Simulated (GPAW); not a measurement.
Functionals side by side, with their cost (level): CaCl₂ (Pnnm, 6 atoms in the cell)

```
CaCl2
1.0
    6.24000     0.00000     0.00000
    0.00000     6.43000     0.00000
    0.00000     0.00000     4.20000
Ca Cl
2 4
Direct
  0.00000   0.00000   0.00000
  0.50000   0.50000   0.50000
  0.27500   0.32500   0.00000
  0.72500   0.67500   0.00000
  0.77500   0.17500   0.50000
  0.22500   0.82500   0.50000
```

Program: GPAW, GPAW PAW datasets LDA (gpaw-data 1.0.1); each row names its functional.

Base settings: mode = pw; ecut = 550 eV; xc = LDA; kpts = 3 3 5; mesh shift (steps) = 0.5 0.5 0.5; occupations.name = methfessel-paxton; occupations.width = 0.2 eV; occupations.order = 0; nbands = -12; convergence.forces = 0.001 eV/Å.

Differences are taken from r2SCAN (potentials: GPAW PAW datasets PBE (gpaw-data 1.0.1)), a reference of convenience: it is no measurement, and no ranking of the functionals follows. Where a row names another cutoff or potentials, its difference holds that change too.

Core times come from one kind of shared machine and are given to one figure; runs under 30 s give none.

The starting cell comes from a database of published, mostly measured structures (it also holds non-ambient and calculated ones), without a prior relaxation at this level.

```tsv
level	pressure less reference (GPa)	largest difference in the force on any atom (eV/Å)	core time / reference (rough)
LDA (Perdew-Wang 92)	-2.75	0.056	–
M06-L (potentials: GPAW PAW datasets PBE (gpaw-data 1.0.1))	-0.10	0.015	1
vdW-DF (potentials: GPAW PAW datasets revPBE (gpaw-data 1.0.1))	1.96	0.063	0.4
vdW-DF2 (potentials: GPAW PAW datasets PBE (gpaw-data 1.0.1))	1.56	0.070	0.5
vdW-DF-cx (potentials: GPAW PAW datasets PBE (gpaw-data 1.0.1))	-0.42	0.001	0.6
optB88-vdW (potentials: GPAW PAW datasets PBE (gpaw-data 1.0.1))	-0.27	0.023	0.5
SCAN (potentials: GPAW PAW datasets PBE (gpaw-data 1.0.1))	-0.37	0.020	0.9
r2SCAN (potentials: GPAW PAW datasets PBE (gpaw-data 1.0.1))	0.00	0.000	1
```

LDA (Perdew-Wang 92) ran in under 30 s, against roughly 300 s for r2SCAN (potentials: GPAW PAW datasets PBE (gpaw-data 1.0.1)).

Left out of this page: 2 runs of the series held back from this collection.
